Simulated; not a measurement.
**A self-consistent single point of a (100) slab of AlFe (cut from a parent of space group no. 221; 8 atoms in the cell) with the unnamed code**

Level of theory: PBE, PAW files (plane waves; the unnamed code).

The input file:

Unnamed-code input:
```yaml
# AlFe
crystal:
  lattice:
    - [2.893315, 0.000000, 0.000000]
    - [0.000000, 2.893315, 0.000000]
    - [0.000000, 0.000000, 23.959300]
  atoms:
    - { symbol: Al, position_ang: [0.000000, 0.000000, 8.422796] }
    - { symbol: Al, position_ang: [0.000000, 0.000000, 11.268298] }
    - { symbol: Al, position_ang: [0.000000, 0.000000, 14.113801] }
    - { symbol: Al, position_ang: [0.000000, 0.000000, 16.959303] }
    - { symbol: Fe, position_ang: [1.446657, 1.446657, 6.999997], spin: 4.0 }
    - { symbol: Fe, position_ang: [1.446657, 1.446657, 9.845499], spin: 4.0 }
    - { symbol: Fe, position_ang: [1.446657, 1.446657, 12.691002], spin: 4.0 }
    - { symbol: Fe, position_ang: [1.446657, 1.446657, 15.536504], spin: 4.0 }
kpoints:
  mp_grid: { grid: [7, 7, 1] }
hamiltonian:
  xc: pbe
  pseudopotentials: { paw: { folder: ./paw }, kind: paw }
magnetization:
  spin_polarized: true
scf:
  occupations: { method: methfessel_paxton, width: 0.136 }
output:
  forces: true
  eigenvalues: true
  stress: true
```

Log, with long lists cut:

```
WARN basis.ecutwfc = 420 eV, the default
WARN dft: RAYON_NUM_THREADS=1 ignored (pool sized by the plan → 1); use --threads N
Pseudopotentials: kind: paw
Pseudopotential: Al, paw, valence charge 3
Pseudopotential: Fe, paw, valence charge 16
Crystal: 8 atoms, lattice volume = 200.570 Å³
Basis set: ecut = 420 eV, 3901 PW (Γ), exchange–correlation on 40×40×324 points (8 copies of the dense FFT grid, shifted against one another)
Bands: 56, of which v1, the nominal top of the filled ones, is band 38 counted from 1 (37 counted from 0)
Symmetry: 8 space group operations
Space group: P4mm (ITA 99), of the structure as read, at distance tolerance 5.9e-5 Å
Magnetic group: BNS 99.163 (UNI 823), of the structure as read, at distance tolerance 5.9e-5 Å
k-points: 10 of 49
Initial density: superposition of atomic densities (neutral atoms: chi_scale 0, normalization atom)
Starting moments: Σ|m| = 16 μB on 4 of 8 sites
Initial wavefunctions: pseudopotential atomic-orbital guess
Eigensolver: davidson
Functional: x = pbe(κ = 0.804, μ = 0.2195149727645171), c = pbe(β = 0.06672455060314922)
SCF iter   1: F=—  HF=-20076.236280 eV  |F-HF|=—  |Δ(HF+E_count)|=         —  Δρ=1.54e-1 (↑1.54e-1 ↓1.20e-1)  dr2=3.51e1  dr2_m=3.36e1  M=5.477 μB ∫|m|=6.678 μB  β_m=0.30  ethr=3.10e-3  ⟨swp⟩=15.3  Hψ=7293  notcnv=0  defer=2
Mixer restart at iter 1: flushing history
all-band conjugate gradients solve this SCF's bands
preconditioner: auto → LDOS
spin=Collinear: LDOS preconditioning applied to the charge; magnetization (m = ρ↑ − ρ↓) channel mixes plain (no charge-response kernel on spin).
SCF iter   2: F=—  HF=-20071.770425 eV  |F-HF|=—  |Δ(HF+E_count)|=         —  Δρ=1.01e-1 (↑1.01e-1 ↓8.70e-2)  dr2=5.41e0  dr2_m=1.59e1  M=5.515 μB ∫|m|=6.582 μB  β_m=0.30  ethr=3.10e-3  ⟨swp⟩=2.9  Hψ=1858  notcnv=0  defer=150
Mixer restart at iter 2: flushing history
   [... lines left out ...]
SCF iter  28: F=—  HF=-20072.044957 eV  |F-HF|=—  |Δ(HF+E_count)|=   2.85e-7  S|Δr|=    0.00e0  Δρ=1.97e-5 (↑1.18e-5 ↓1.97e-5)  dr2=3.65e-6  dr2_m=7.19e-8  M=3.584 μB ∫|m|=4.175 μB  β_m=0.71  ethr=8.47e-9  ⟨swp⟩=1.6  Hψ=1079  notcnv=0  defer=163
SCF iter  29: F=—  HF=-20072.044957 eV  |F-HF|=—  |Δ(HF+E_count)|=   5.80e-8  S|Δr|=    0.00e0  Δρ=9.51e-6 (↑2.72e-6 ↓9.51e-6)  dr2=2.48e-7  dr2_m=5.52e-8  M=3.584 μB ∫|m|=4.175 μB  β_m=0.86  ethr=4.81e-9  ⟨swp⟩=1.9  Hψ=1163  notcnv=0  defer=163
SCF iter  30: F=—  HF=-20072.044957 eV  |F-HF|=—  |Δ(HF+E_count)|=   3.20e-8  S|Δr|=    0.00e0  Δρ=9.15e-6 (↑3.78e-6 ↓9.15e-6)  dr2=3.88e-7  dr2_m=2.82e-8  M=3.584 μB ∫|m|=4.176 μB  β_m=0.86  ethr=3.26e-10  ⟨swp⟩=2.2  Hψ=1428  notcnv=0  defer=163
SCF iter  31: F=-20072.044957 eV  HF=-20072.044957 eV  |F-HF|=3.28e-8  |Δ(HF+E_count)|=   9.39e-9  S|Δr|=    0.00e0  Δρ=2.34e-6 (↑2.34e-6 ↓1.05e-6)  dr2=3.35e-8  dr2_m=2.49e-9  M=3.584 μB ∫|m|=4.176 μB  ethr=1.32e-10  ⟨swp⟩=16.1  Hψ=6415  notcnv=0
SCF 1 converged in 31 iterations: F = -20072.044957 eV  dr2 = 3.35e-8
Crystal: 8 atoms, lattice volume = 200.570 Å³
SCF iter   1: F=—  HF=-20076.509643 eV  |F-HF|=—  |Δ(HF+E_count)|=         —  Δρ=1.55e-1 (↑1.55e-1 ↓1.24e-1)  dr2=3.62e1  dr2_m=3.47e1  M=-1.121 μB ∫|m|=6.489 μB  β_m=0.30  ethr=3.10e-3  ⟨swp⟩=13.4  Hψ=7114  notcnv=0  defer=23
Mixer restart at iter 1: flushing history
preconditioner: auto → LDOS
spin=Collinear: LDOS preconditioning applied to the charge; magnetization (m = ρ↑ − ρ↓) channel mixes plain (no charge-response kernel on spin).
SCF iter   2: F=—  HF=-20071.284336 eV  |F-HF|=—  |Δ(HF+E_count)|=    5.23e0  Δρ=9.12e-2 (↑9.12e-2 ↓8.64e-2)  dr2=6.77e0  dr2_m=1.42e1  M=-0.359 μB ∫|m|=6.865 μB  β_m=0.53  ethr=3.10e-3  ⟨swp⟩=2.5  Hψ=1665  notcnv=0  defer=205
SCF iter   3: F=—  HF=-20072.772121 eV  |F-HF|=—  |Δ(HF+E_count)|=    1.49e0  Δρ=3.49e-2 (↑3.49e-2 ↓1.47e-2)  dr2=2.20e1  dr2_m=8.24e-1  M=0.372 μB ∫|m|=6.915 μB  β_m=0.62  ethr=3.10e-3  ⟨swp⟩=4.0  Hψ=1795  notcnv=0  defer=205
SCF iter   4: F=—  HF=-20072.515524 eV  |F-HF|=—  |Δ(HF+E_count)|=   2.57e-1  Δρ=3.00e-2 (↑3.00e-2 ↓1.19e-2)  dr2=1.23e1  dr2_m=6.44e-1  M=0.134 μB ∫|m|=6.568 μB  β_m=0.81  ethr=3.10e-3  ⟨swp⟩=2.4  Hψ=1386  notcnv=0  defer=186
SCF iter   5: F=—  HF=-20072.148047 eV  |F-HF|=—  |Δ(HF+E_count)|=   3.67e-1  Δρ=8.75e-3 (↑8.75e-3 ↓6.58e-3)  dr2=2.08e0  dr2_m=4.25e-2  M=-0.604 μB ∫|m|=5.477 μB  β_m=0.70  ethr=3.10e-3  ⟨swp⟩=2.6  Hψ=1461  notcnv=0  defer=192
SCF iter   6: F=—  HF=-20072.015778 eV  |F-HF|=—  |Δ(HF+E_count)|=   1.32e-1  Δρ=5.20e-3 (↑5.20e-3 ↓3.77e-3)  dr2=4.21e-1  dr2_m=2.88e-2  M=-0.954 μB ∫|m|=4.992 μB  β_m=0.85  ethr=2.74e-3  ⟨swp⟩=2.0  Hψ=1421  notcnv=0  defer=198
SCF iter   7: F=—  HF=-20072.069121 eV  |F-HF|=—  |Δ(HF+E_count)|=   5.33e-2  Δρ=2.87e-3 (↑2.87e-3 ↓2.44e-3)  dr2=3.71e-2  dr2_m=5.11e-3  M=-1.256 μB ∫|m|=4.565 μB  β_m=0.92  ethr=5.54e-4  ⟨swp⟩=2.0  Hψ=1541  notcnv=0  defer=198
   [... lines left out ...]
WARN: the input gives starting moments of one sign, and an SCF from ferrimagnetic starting moments (0.00, 0.00, 0.00, 0.00, -4.00, 4.00, 4.00, 4.00 Bohr …
Absolute magnetization: 4.3716 μB (∫|ρ↑−ρ↓|, with the PAW one-centre terms)
Free energy (F): -20072.064580 eV
Fermi energy:    4.829076 eV
   [... lines left out ...]
--- Stress (GPa, compression-positive) ---
       -2.303225       0.000000      -0.000000
        0.000000      -2.303225       0.000000
       -0.000000       0.000000      -0.382895
  P = ⅓ Tr σ = -1.6631 GPa (-16.631 kbar)
  The stress holds the Pulay correction. Without it, at fixed plane waves, as pw.x and ABINIT print it: P = -1.7128 GPa
--- Band table (eV; the first three rows and the last of 20) ---
  k-point 0 ↑: bands = ["-81.9331", "-81.5700", "-81.5380", "-80.6373", "-48.1079", "-47.9626", "-47.9626", "-47.6612", "-47.6562", "-47.6530", "-47.6530", "-47.6079", "-47.6079", "-46.7691", "-46.7375", "-46.7375", "-5.3967", "-4.7391", "-3.6469", [...]
  k-point 1 ↑: bands = ["-81.9323", "-81.5692", "-81.5372", "-80.6365", "-48.1069", "-47.9731", "-47.9617", "-47.6636", "-47.6602", "-47.6551", "-47.6521", "-47.6187", "-47.6071", "-46.7682", "-46.7484", "-46.7367", "-5.0224", "-4.3751", "-3.3028", [...]
  k-point 2 ↑: bands = ["-81.9306", "-81.5675", "-81.5354", "-80.6347", "-48.1047", "-47.9966", "-47.9598", "-47.6875", "-47.6579", "-47.6528", "-47.6501", "-47.6427", "-47.6051", "-46.7729", "-46.7658", "-46.7347", "-3.9303", "-3.3175", "-2.3157", [...]
  k-point 9 ↓: bands = ["-83.5815", "-81.3071", "-81.2119", "-81.0674", "-49.6929", "-49.6497", "-49.6496", "-47.4438", "-47.4436", "-47.4250", "-47.3438", "-47.3404", "-47.3403", "-47.2126", "-47.2125", "-47.1765", "-0.2072", "0.1178", "0.6345", [...]
```

The run converged, with 76 iterations in all over 2 SCF loops.

The starting cell comes from a database of computed structures (which also holds hypothetical and non-ambient phases and stackings), without a prior relaxation at this level. The slab is cut from that crystal, and its faces are unrelaxed. Its lattice was rescaled in the plane by a random factor within 2.5 % of one. The magnetic order is not the one reached from the typed ferromagnetic start: the program ran a second SCF from ferrimagnetic starting moments, which ended lower in energy, and the final results are of that state. Other orders were not searched systematically. The two faces of this cut differ, and no dipole correction was used. Forces in this geometry exceed 1 eV/Å.

These are the values that this program gave, and no reference: magnetic slabs can end in a higher state.

Cost on one core of a shared machine: roughly 90 s.
